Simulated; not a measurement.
Effect of biaxial strain +2.08 %, plane normal [111], relaxed out of plane on GaP

The reference is GaP in the zinc blende structure (space group F-43m, No. 216; a = 5.451 Å). Axes: x, y, z lie along the cube axes.

One thing is altered: tensile biaxial strain of 2.08 % in the plane normal to [111], as in epitaxy on a mismatched substrate; the out-of-plane cell vector and the atoms relax.

The values are results of r2SCAN (PAW; 500 eV plane waves; no SOC), not measurements. k-mesh 10×10×10 (Γ-centred); smearing 0.05 eV (Fermi–Dirac).

| quantity | base | changed | shift |
|---|---|---|---|
| volume per atom | 20.25 Å³ | 20.92 Å³ | +0.67 Å³ |
| space group | F-43m (No. 216) | R3m (No. 160) | – |
| shortest interatomic distance | 2.360 Å | 2.363 Å | +0.003 Å |
| energy relative to the base (free energy F) | 0 meV/atom | +11 meV/atom | +11 meV/atom |
| pressure (mean of the normal stresses, compression positive) | 0.00 GPa | -2.65 GPa | -2.65 GPa |
| band gap | 1.85 eV | 1.51 eV | -0.335 eV |
| gap character | – | indirect, Γ → T | – |
| smallest direct gap | 2.36 eV | 1.90 eV | -0.46 eV |
| electron mass | 1.1 mₑ along k, 0.23 mₑ across (off the special points) | 1.7 mₑ along k, 0.13 mₑ across (at T) | – |
| hole mass | – | 0.093 mₑ out of plane, 0.79 mₑ in plane (at Γ) | – |
| valence-band top at Γ (three highest levels, from the VBM) | 0.00, 0.00, 0.00 eV | 0.00, -0.19, -0.19 eV | – |
| out-of-plane strain | – | -0.84 % | – |
| ratio −ε⊥/ε∥ | – | 0.40 | – |
| mean in-plane stress (compression positive) | – | -4.0 GPa | – |

Final structure (turned so that z lies along the plane normal):

```xyz
2
Lattice="3.9348 0.0000 0.0000 1.9674 3.4077 0.0000 1.9674 -1.1359 3.1208" Properties=species:S:1:pos:R:3 pbc="T T T"
Ga     0.0000     0.0000    -0.0114
P      3.9348     0.0000     2.3520
```

Masses are band curvatures over ±0.01 Å⁻¹ around the edge. Along k means along the line from Γ to the band edge. No phonon test of stability was made. k-point labels follow each cell's own Brillouin zone.
